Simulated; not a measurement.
Consider the following.

```yaml
crystal:
  lattice:
    - [3.55777, 0.00000, 0.00000]
    - [-1.77888, 3.08112, 0.00000]
    - [0.00000, 0.00000, 11.82444]
  atoms:
    - { symbol: S, position: [0.00000, 0.00000, 0.13495] }
    - { symbol: Hf, position: [0.66667, 0.33333, 0.25775] }
    - { symbol: S, position: [0.33333, 0.66667, 0.38082] }
    - { symbol: S, position: [0.66667, 0.33333, 0.61918] }
    - { symbol: Hf, position: [0.33333, 0.66667, 0.74225] }
    - { symbol: S, position: [0.00000, 0.00000, 0.86505] }
```

A hypothetical stacking of HfS₂ layers, with S directly atop S across one of the two interlayer gaps. No spin polarisation.

Level of theory: PBEsol-D3(BJ) (PAW; 420 eV plane waves; without spin-orbit coupling). k-mesh 11×11×3 (Γ-centred); smearing 0.05 eV (Fermi–Dirac).

Problem. Predict the band gap.

Solution. 0.49 eV.

Problem. What gap character (in this cell's own zone, which can be folded) does the calculation give?

Solution. Indirect, K–Γ (80 % along) → M.

The ordinary stacking, with one layer per cell, comes out lower in energy at this level. No symmetry-breaking start was tried.
